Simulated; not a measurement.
## How far PBE and r2SCAN part for ZnS, tensor shear ε_xy = +0.99 %

The parent structure is ZnS in the zinc blende structure (space group F-43m, No. 216; a = 5.4435 Å). Axes: x, y, z lie along the cube axes.

(Cell as relaxed with PBE.)

Levels (PAW, earlier PAW set): PBE (420 eV, no spin-orbit coupling); r2SCAN (500 eV, no spin-orbit coupling).

Each level relaxes its own structure.

| base | PBE | r2SCAN |
|---|---|---|
| volume per atom | 20.16 Å³ | 19.58 Å³ |
| lattice parameter a | 5.443 Å | 5.390 Å |
| band gap | 2.01 eV | 2.70 eV |

The change: tensor shear ε_xy = +0.99 % (engineering shear γ = 0.0198), atoms relaxed at fixed cell.

```json
[
 {"quantity": "shift of the gap caused by the change", "PBE": "-0.06 eV", "r2SCAN": "-0.06 eV"},
 {"quantity": "valence-band top at Γ (three highest levels, from the VBM)", "PBE": "0.00, -0.05, -0.10 eV", "r2SCAN": "0.00, -0.06, -0.11 eV"},
 {"quantity": "band gap", "PBE": "1.96 eV", "r2SCAN": "2.64 eV"},
 {"quantity": "stress (xx, yy, zz, yz, xz, xy; compression positive)", "PBE": "(0.01, 0.01, 0.01, 0.00, 0.00, -0.91) GPa", "r2SCAN": "(0.00, 0.00, -0.01, 0.00, 0.00, -0.99) GPa"}
]
```

PBE's band gap lies 0.68 eV below r2SCAN's; the two agree on the shift of the gap caused by the change. Neither level is exact; r2SCAN is the comparison here, not a measurement.

The cells carry an imposed strain or load. Stability against distortions was not tested.
